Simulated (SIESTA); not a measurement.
# A self-consistent single point of CaO (Fm-3m, 2 atoms in the cell) with SIESTA

Computed with GGA PBE, numerical atomic orbitals DZP, PseudoDojo PBE standard norm-conserving potentials (rewritten from UPF to PSML) run with SIESTA.

This input was run:

```
# files in the folder: Ca.psml O.psml (PseudoDojo PBE standard)
SystemName  CaO
SystemLabel siesta

NumberOfAtoms                2
NumberOfSpecies              2
%block ChemicalSpeciesLabel
  1 20 Ca
  2 8 O
%endblock ChemicalSpeciesLabel
LatticeConstant              1.0 Ang
%block LatticeVectors
     0.000000000    2.405000000    2.405000000
     2.405000000    0.000000000    2.405000000
     2.405000000    2.405000000    0.000000000
%endblock LatticeVectors
AtomicCoordinatesFormat      Bohr
%block AtomicCoordinatesAndAtomicSpecies
     0.000000000    0.000000000    0.000000000  1
     4.544791330    4.544791330    4.544791330  2
%endblock AtomicCoordinatesAndAtomicSpecies

XC.functional                GGA
XC.authors                   PBE
PAO.BasisSize                DZP
PAO.EnergyShift              0.005 Ry
MeshCutoff                   300 Ry
%block kgrid.MonkhorstPack
   12   0   0  0.0
    0  12   0  0.0
    0   0  12  0.0
%endblock kgrid.MonkhorstPack
OccupationFunction           FD
ElectronicTemperature        50.0 meV

MaxSCFIterations             150
SCF.Mixer.Method             Pulay
SCF.Mixer.Weight             0.1
SCF.Mixer.History            6
SCF.DM.Tolerance             1.0E-05
Diag.ParallelOverK           true
WriteForces                  true
```

Log, with long lists cut:

```
reinit: Reading from file input.fdf

reinit: System Name: CaO
reinit: System Label: siesta

coor:   Atomic-coordinates input format  =     Cartesian coordinates
coor:                                            (in Bohr units)

siesta: Atomic coordinates (Bohr) and species
siesta:      0.00000   0.00000   0.00000  1        1
siesta:      4.54479   4.54479   4.54479  2        2

siesta: System type = bulk

initatomlists: Number of atoms, orbitals, and projectors:      2    22    31

siesta: ******************** Simulation parameters ****************************
redata: Spin configuration                          = none
redata: Time-Reversal Symmetry                      = T
redata: Number of Atomic Species                    =        2
redata: Mesh Cutoff                                 =   300.0000 Ry
redata: Net charge of the system                    =     0.0000 |e|
redata: Min. number of SCF Iter                     =        0
redata: Max. number of SCF Iter                     =      150
redata: SCF convergence failure will abort job
redata: SCF mix quantity                            = Hamiltonian
redata: Mix DM or H after convergence               =   F
redata: Recompute H after scf cycle                 =   F
redata: Mix DM in first SCF step                    =   T
redata: No kicks to SCF
redata: DM Mixing Weight for Kicks                  =     0.5000
redata: Require Harris convergence for SCF          =   F
redata: Harris energy tolerance for SCF             =     0.000100 eV
redata: Require DM convergence for SCF              =   T
redata: DM tolerance for SCF                        =     0.000010
redata: Require EDM convergence for SCF             =   F
redata: EDM tolerance for SCF                       =     0.001000 eV
redata: Require H convergence for SCF               =   T
redata: Hamiltonian tolerance for SCF               =     0.001000 eV
redata: Require (free) Energy convergence for SCF   =   F
redata: (free) Energy tolerance for SCF             =     0.000100 eV
redata: Using DFT-D3 dispersion                     =   F
redata: Using Saved Data (generic)                  =   F
redata: Method of Calculation                       = Diagonalization
redata: Electronic Temperature                      =   580.2259 K
redata: Number of TDED substeps                     =        3
redata: Dynamics option                             = Single-point calculation
redata: Save all siesta data in one NC              =   F
redata: ***********************************************************************

%block SCF.Mixers
  Pulay
%endblock SCF.Mixers

%block SCF.Mixer.Pulay
  # Mixing method
  method pulay
  variant stable

  # Mixing options
  weight 0.1000
  weight.linear 0.1000
  history 6
%endblock SCF.Mixer.Pulay

DM_history_depth set to one: no extrapolation allowed by default for geometry relaxation
Size of DM history Fstack: 1
Total number of electrons:    16.000000
Total ionic charge:    16.000000

* ProcessorY, Blocksize:    1  23

* Orbital distribution balance (max,min):    22    22

k-point displ. along   1 input, could be:     0.00    0.50
k-point displ. along   2 input, could be:     0.00    0.50
k-point displ. along   3 input, could be:     0.00    0.50
 Kpoints in:         1008 . Kpoints trimmed:          948

siesta: k-grid: Number of k-points = 948
siesta: k-points from Monkhorst-Pack grid
siesta: k-cutoff (effective) =    20.407 Ang
siesta: k-point supercell and displacements
siesta: k-grid:    12     0     0      0.000
siesta: k-grid:     0    12     0      0.000
siesta: k-grid:     0     0    12      0.000

diag: Algorithm                                     = D&C
diag: Parallel over k                               =   F
diag: Use parallel 2D distribution                  =   F
diag: Parallel block-size                           = 23
diag: Parallel distribution                         =     1 x     1
diag: Used triangular part                          = Lower
diag: Absolute tolerance                            =  0.100E-15
diag: Orthogonalization factor                      =  0.100E-05
diag: Memory factor                                 =  1.0000

superc: Internal auxiliary supercell:     7 x     7 x     7  =     343
superc: Number of atoms, orbitals, and projectors:    686   7546  10633

                        Single-point calculation

superc: Internal auxiliary supercell:     7 x     7 x     7  =     343
superc: Number of atoms, orbitals, and projectors:    686   7546  10633

outcell: Unit cell vectors (Ang):
        0.000000    2.405000    2.405000
        2.405000    0.000000    2.405000
        2.405000    2.405000    0.000000

outcell: Cell vector modules (Ang)   :    3.401184    3.401184    3.401184
outcell: Cell angles (23,13,12) (deg):     60.0000     60.0000     60.0000
outcell: Cell volume (Ang**3)        :     27.8212
new_DM -- step:     1
Initializing Density Matrix...

Attempting to read DM from file... Failed...
DM filled with atomic data:

InitMesh: MESH = 30 x 30 x 30 = 27000
InitMesh: Mesh cutoff (required, used) =   300.000   322.534 Ry

stepf: Fermi-Dirac step function

        iscf     Eharris(eV)        E_KS(eV)     FreeEng(eV)     dDmax    Ef(eV) dHmax(eV)
   scf:    1    -1486.254178    -1501.891317    -1501.891317  1.448987 -9.702162 11.610573
   scf:    2    -1504.700306    -1503.371175    -1503.371175  0.185699 -7.763259  8.418173
   scf:    3    -1505.400144    -1505.039198    -1505.039198  0.483066 -6.532898  0.668679
   scf:    4    -1503.407374    -1504.479700    -1504.479700  0.326095 -6.634596  4.922541
   scf:    5    -1505.084357    -1505.044100    -1505.044100  0.307163 -7.043894  0.767751
   scf:    6    -1505.062426    -1505.059390    -1505.059390  0.054271 -7.037063  0.072954
   scf:    7    -1505.059621    -1505.059522    -1505.059522  0.004467 -6.999561  0.029413
   scf:    8    -1505.059550    -1505.059538    -1505.059538  0.000837 -7.000545  0.015748
   scf:    9    -1505.059547    -1505.059544    -1505.059544  0.001122 -7.000399  0.000158
   scf:   10    -1505.059544    -1505.059544    -1505.059544  0.000002 -7.000377  0.000134

SCF Convergence by DM+H criterion
max |DM_out - DM_in|         :     0.0000023531
max |H_out - H_in|      (eV) :     0.0001340333
SCF cycle converged after 10 iterations

Using DM_out to compute the final energy and forces

siesta: E_KS(eV) =            -1505.0595

siesta: E_KS - E_eggbox =     -1505.0595

siesta: Atomic forces (eV/Ang):
     1   -0.000000   -0.000000   -0.000000
     2    0.000000    0.000000    0.000000
   Tot    0.000000    0.000000    0.000000
   Max    0.000000
   Res    0.000000    sqrt( Sum f_i^2 / 3N )
   Max    0.000000    constrained

Stress tensor Voigt[x,y,z,yz,xz,xy] (kbar):      -95.79      -95.79      -95.79       -0.08       -0.08       -0.08
(Free)E + p*V (eV/cell)    -1503.3962
Target enthalpy (eV/cell)    -1505.0595

siesta: Program's energy decomposition (eV):
siesta: Ebs     =      -376.958176
siesta: Eions   =      2314.542498
siesta: Ena     =       434.606281
siesta: Ekin    =       665.001810
siesta: Enl     =        20.624670
siesta: Eso     =         0.000000
siesta: Edftu   =         0.000000
siesta: DEna    =         4.199942
siesta: DUscf   =         1.192715
siesta: DUext   =         0.000000
siesta: Ex      =      -295.592455
siesta: Ec      =       -20.550011
siesta: Exc     =      -316.142466
siesta: Eharris =     -1505.059544
siesta: Etot    =     -1505.059544
siesta: FreeEng =     -1505.059544

siesta: Stress tensor (static) (eV/Ang**3):
siesta:    -0.059788   -0.000051   -0.000051
siesta:    -0.000051   -0.059788   -0.000051
siesta:    -0.000051   -0.000051   -0.059788

siesta: Cell volume =         27.821160 Ang**3

siesta: Pressure (static):
siesta:                Solid            Molecule  Units
siesta:           0.00065117          0.00065117  Ry/Bohr**3
siesta:           0.05978764          0.05978764  eV/Ang**3
siesta:          95.79036236         95.79035679  kBar
```

The run converged in 10 iterations.

The starting cell has typed, rounded lattice constants, without a prior relaxation at this level. Values carry the incompleteness of an atom-centred basis. With a pressure of about 10 GPa the cell is away from its equilibrium volume at this level.

Cost on one core of a shared machine: roughly 30 s.
